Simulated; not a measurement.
Levels about the gap of amorphous Si24O51Sc2 (77 atoms in a cell of 1163 Å³, 2.26 g/cm³; zone centre alone, so wide bands show as single levels with stretches between that a denser mesh fills), at the geometry that PBE relaxed, where it gives 0.0 GPa on a denser mesh. The participation number counts the atoms over which a state spreads; weights are charges in smoothed Voronoi cells. The levels come from a single point, so bond lengths are those of that geometry. Method of the levels: PBE, scalar-relativistic without spin-orbit coupling. Sampling: the zone centre alone; Fermi-Dirac width 0.02 eV; no spin polarisation. At PBE the highest filled level is localised, mostly on a few O atoms. The lowest empty level mixes Sc states with the conduction band of the Si–O network: its participation number is low because of the large share on Sc, while over half of its weight lies on O and Si.

Preparation: random packing, a CHGNet melt and quench, and a DFT relaxation. O atoms were pushed apart under 1.9 Å during the dynamics, to hinder bonds among them. The hot cell started wider than the set density and was brought back towards it in steps. It is the lowest in DFT energy of 2 quenches. It is a model cell: composition and starting density were chosen by hand, and all elements were melted together. No dispersion term was used. Its density started from a set value of 2.28 and ended at 2.26 g/cm³. The quench (nominally 320 K/ps over its main leg) was far faster than any real one, so the model tends to hold more defects than a real film. Values belong to this one cell and scatter from quench to quench. Volume and shape were free in the relaxation.

```json
[
 {"E - E(highest filled), eV": "-0.67", "filling": "filled", "participation number": "13.3", "largest on": "O, 2 neighbours", "weight O": "0.95", "weight Sc": "0.02", "weight Si": "0.03"},
 {"E - E(highest filled), eV": "-0.54", "filling": "filled", "participation number": "8.7", "largest on": "O, 2 neighbours", "weight O": "0.95", "weight Sc": "0.02", "weight Si": "0.03"},
 {"E - E(highest filled), eV": "-0.52", "filling": "filled", "participation number": "9.9", "largest on": "O, 2 neighbours", "weight O": "0.93", "weight Sc": "0.04", "weight Si": "0.03"},
 {"E - E(highest filled), eV": "-0.39", "filling": "filled", "participation number": "8.0", "largest on": "O, 2 neighbours", "weight O": "0.95", "weight Sc": "0.02", "weight Si": "0.03"},
 {"E - E(highest filled), eV": "-0.34", "filling": "filled", "participation number": "5.4", "largest on": "O, 2 neighbours", "weight O": "0.94", "weight Sc": "0.03", "weight Si": "0.03"},
 {"E - E(highest filled), eV": "-0.26", "filling": "filled", "participation number": "6.1", "largest on": "O, 2 neighbours", "weight O": "0.95", "weight Sc": "0.01", "weight Si": "0.03"},
 {"E - E(highest filled), eV": "0.00", "filling": "filled", "participation number": "3.3", "largest on": "O, 2 neighbours", "weight O": "0.96", "weight Sc": "0.01", "weight Si": "0.03"},
 {"E - E(highest filled), eV": "4.33", "filling": "empty", "participation number": "5.8", "largest on": "Sc, 4 neighbours", "weight O": "0.47", "weight Sc": "0.41", "weight Si": "0.12"},
 {"E - E(highest filled), eV": "4.71", "filling": "empty", "participation number": "6.5", "largest on": "Sc, 4 neighbours", "weight O": "0.42", "weight Sc": "0.40", "weight Si": "0.17"},
 {"E - E(highest filled), eV": "4.87", "filling": "empty", "participation number": "1.6", "largest on": "Sc, 4 neighbours", "weight O": "0.19", "weight Sc": "0.79", "weight Si": "0.02"},
 {"E - E(highest filled), eV": "5.14", "filling": "empty", "participation number": "1.8", "largest on": "Sc, 5 neighbours", "weight O": "0.21", "weight Sc": "0.75", "weight Si": "0.04"},
 {"E - E(highest filled), eV": "5.38", "filling": "empty", "participation number": "2.0", "largest on": "Sc, 5 neighbours", "weight O": "0.21", "weight Sc": "0.76", "weight Si": "0.03"},
 {"E - E(highest filled), eV": "5.46", "filling": "empty", "participation number": "2.8", "largest on": "Sc, 4 neighbours", "weight O": "0.27", "weight Sc": "0.68", "weight Si": "0.05"},
 {"E - E(highest filled), eV": "5.64", "filling": "empty", "participation number": "2.3", "largest on": "Sc, 5 neighbours", "weight O": "0.24", "weight Sc": "0.71", "weight Si": "0.05"}
]
```

Most localised among these is the empty level at +4.87 eV, on a Sc atom, which has 4 neighbours (O 1.89 Å, O 1.96 Å, O 1.98 Å, O 2.40 Å).
